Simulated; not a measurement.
A computed series for Al2Cu: response to strain

Start from Al₂Cu (space group I4/mcm, No. 140; a = 6.0596 Å, c = 4.8745 Å). Axes: x, y, z lie along a, b, c of the conventional cell.

Strains are applied to the cell and any free atomic positions relax.

Level of theory: PBE, PAW, 420 eV (no spin-orbit coupling).

Notes on the quantities. pressure: mean of the normal stresses, compression positive; energy relative to the base: free energy F.

| case | pressure | energy relative to the base | space group | shortest interatomic distance |
|---|---|---|---|---|
| base | 0.0 GPa | 0 meV/atom | I4/mcm (No. 140) | 4.606 bohr |
| isotropic strain +4.31 % | -9.4 GPa | +67 meV/atom | I4/mcm (No. 140) | 4.804 bohr |
| uniaxial strain ε_xx = −0.36 % | 0.4 GPa | +0.1 meV/atom | Ibam (No. 72) | 4.606 bohr |
| tensor shear ε_yz = −3.79 % | 0.3 GPa | +8.2 meV/atom | C2/c (No. 15) | 4.610 bohr |

Without a gap, meshes like the base's 12×12×12 leave anisotropic stresses uncertain by several tenths of a GPa, and small strain energies with them. No phonon test of stability was made. The final runs are not spin-polarised.
